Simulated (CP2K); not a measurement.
Checking a run of CP2K on K2S (Fm-3m, 3 atoms in the cell). The aim is a self-consistent single point with DFT PBE, GPW, DZVP-MOLOPT-SR-GTH basis, GTH-PBE potentials (GTH_POTENTIALS).

Cell that was meant: a = 5.2859 Å, b = 5.2859 Å, c = 5.2859 Å, α = 60.00°, β = 60.00°, γ = 60.00°.

Part of the input:

```
  &END DFT
  &SUBSYS
    &CELL
      A [bohr] 5.28591735 0.00000000 0.00000000
      B [bohr] 2.64295962 4.57773870 0.00000000
      C [bohr] 2.64295962 1.52591227 4.31593416
      PERIODIC XYZ
    &END CELL
    &COORD
      SCALED
      K        0.75000000     0.75000000     0.75000000
      K        0.25000000     0.25000000     0.25000000
      S        0.00000000     0.00000000     0.00000000
    &END COORD
    &KIND K
```

Output, abridged:

```
 GLOBAL| Method name                                                        CP2K
   [... lines left out ...]
                        No outer SCF

 Extrapolation method: initial_guess

 Number of electrons:                                                         24
 Number of occupied orbitals:                                                 12
 Number of molecular orbitals:                                                17

 Number of orbital functions:                                                 41
 Number of independent orbital functions:                                     41
 SCF WAVEFUNCTION OPTIMIZATION

  Step     Update method      Time    Convergence         Total energy    Change
     1 NoMix/Diag. 0.20E+00      -     2.97097999       -71.5219690334 -7.15E+01
     2 Broy./Diag. 0.20E+00      -     0.13822681       -64.1608788611  7.36E+00
     3 Broy./Diag. 0.20E+00      -     0.38317325       -64.0897684135  7.11E-02
     4 Broy./Diag. 0.20E+00      -     0.03025971       -64.0850821860  4.69E-03
     5 Broy./Diag. 0.20E+00      -     0.01418383       -64.1335772440 -4.85E-02
     6 Broy./Diag. 0.20E+00      -     0.00058355       -64.1457256526 -1.21E-02
   [... 2 lines left out ...]
     9 Broy./Diag. 0.20E+00      -     0.00009142       -64.1419903107 -3.33E-04
    10 Broy./Diag. 0.20E+00      -     0.00000165       -64.1420710977 -8.08E-05
    11 Broy./Diag. 0.20E+00      -     0.00000220       -64.1420721667 -1.07E-06
    12 Broy./Diag. 0.20E+00      -     0.00000047       -64.1420725291 -3.62E-07
  *** SCF run converged in    12 steps ***

  Overlap energy of the core charge distribution:               0.00000319755965
  Self energy of the core charge distribution:               -138.42794424903877
  Core Hamiltonian energy:                                     41.59859907201817
  Hartree energy:                                              45.95860706539892
  Exchange-correlation energy:                                -13.27133761507461

  Total energy:                                               -64.14207252913666

 ENERGY| Total FORCE_EVAL ( QS ) energy [hartree]            -64.142072541870903

 FORCES| Atomic forces [hartree/bohr]
 FORCES|   Atom     x               y               z               |f|
   [... lines left out ...]
 STRESS|                        x                   y                   z
 STRESS|      x        1.12650777927E+07  -3.73420574984E+00  -2.63933290695E+00
 STRESS|      y       -3.73420574984E+00   1.12656916059E+07  -3.94544944016E+02
 STRESS|      z       -2.63933290695E+00  -3.94544944016E+02   1.12656678289E+07
 STRESS| 1/3 Trace                                             1.12654790758E+07
```

Question: Is anything amiss in this input, and did it matter?

Answer: The run is not sound. The fault is this: cell typed in Angstrom and read as bohr. Bohr and ångström differ by a factor of 1.89; the cell that the program reads is then far too large or far too small. To fix it, give the lengths in the unit that the key or card expects. The run converged in 12 iterations without an error; against the sound input the free energy rises by 24.5 eV/atom, the pressure goes from -0.04 to 1127 GPa and the largest force moves little (0.000 to 0.003 eV/Å).

An input that runs soundly differs in these lines (not the only fix; some lines may just follow from the change or write a value another way):
```diff
-      A [bohr] 5.28591735 0.00000000 0.00000000
-      B [bohr] 2.64295962 4.57773870 0.00000000
-      C [bohr] 2.64295962 1.52591227 4.31593416
+      A 5.28591700 0.00000000 0.00000000
+      B 2.64295900 4.57773900 0.00000000
+      C 2.64295900 1.52591300 4.31593300
```

With that input, the run converged in 15 iterations: free energy E − TS -1818.9231 eV; top of the valence band (on the code's own zero) 1.63 eV; gap on the k-point mesh 2.37 eV; pressure -0.04 GPa (DFT PBE, GPW, DZVP-MOLOPT-SR-GTH basis, GTH-PBE potentials (GTH_POTENTIALS)).

On the sound input: the starting cell comes from a database of computed structures (which also holds hypothetical and non-ambient phases and stackings), without a prior relaxation at this level. Its lattice was rescaled by a random factor within 2.5 % of one. Values carry the incompleteness of an atom-centred basis.
